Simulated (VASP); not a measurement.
MgO: band gap against strain

MgO (rock salt, Fm-3m, 9.227 Å³/atom and stress up to 0.22 GPa in the relaxed cell, cube axes along x, y and z) under an engineering shear γ in the xy plane. r2SCAN in VASP (plane waves, PAW), 600 eV, 12×12×12 Γ-centred mesh, Gaussian smearing 0.05 eV; ions are relaxed, or left where forces stay under 0.02 eV/Å, within the symmetry of each cell. Gaps are the smallest on the run's k-mesh, which can miss an edge that lies off it, without spin-orbit coupling; in all rows the valence edge lies at Γ and the conduction edge at Γ.

Here s stands for strain and Eg for gap.

| strain (%) | gap (eV) |
|---|---|
| 0.00 | 5.732 |
| 0.50 | 5.713 |
| 1.00 | 5.693 |
| 1.50 | 5.672 |
| 3.00 | ? |

### Question
Fit Eg against s with a straight line, and predict the withheld value at s = 3.00.

### Answer
Means: s 0.75000, Eg 5.7025. About the means, the sum of products is -0.050000 and the sum of squares of s is 1.2500; the slope is their ratio. Least squares gives Eg = 5.7325 - 0.04000·s. Residuals (row less fit): -0.0005, 0.0005, 0.0005, -0.0005; standard error 0.0007 (degrees of freedom: 2). Over these rows the gap moves by -4.00 ± 0.06 eV per unit strain. At the withheld row, Eg = 5.7325 - 0.04000 × 3.0 = 5.6125 eV. The calculation gives 5.604 eV, 0.0085 eV below the prediction (6.6 % of the range of Eg in the table). The row lies outside the fitted rows, so this is an extrapolation. From the scatter of the fitted rows alone, a prediction at this place has a standard error of 0.0016 eV, so the miss is 5.3 times that.

A polynomial of degree 2 through the 6 other runs of the series gives 5.604 there, so most of the miss is curvature that the fit leaves out. Rows are the converged runs of the series near zero and its far end, less any whose ions stayed unrelaxed beside relaxed ones; series whose fitted rows scatter by over a few per cent of the range, as at a crossing or softening among them, aren't shown in this form. Most that stay on the fit to the last digits aren't either.
